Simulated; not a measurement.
For SiGe (model structure, started from the PtS type, P4₂/mmc, No. 131, 4 atoms in the cell), PBEsol (plane waves, PAW) gives:

| Quantity | Result |
|---|---|
| lattice parameter a | 3.556 Å |
| lattice parameter c | 6.655 Å |
| formation enthalpy | 0.531 eV/atom |

### Question
What does PBE-D3(BJ) (plane waves, PAW) give for the same quantities?

### Answer

- lattice constant a: 3.552 Å (falls by 0.1 %)
- lattice parameter c: 6.681 Å (grows by 0.4 %)
- formation enthalpy: 0.560 eV/atom (goes up by 0.029 eV/atom)

Changes are worked out from the printed values.

Unless a cell is named, each level is at its own relaxed cell (PBEsol 21.04, PBE-D3(BJ) 21.08 Å³/atom).

The program's density-functional and Hartree–Fock values are scalar-relativistic unless marked +SOC, with PAW data made under PBE.

A model structure was made by putting elements into a prototype or built by hand; it is no filed structure, need not be a known phase, and can be a saddle point held by its symmetry.
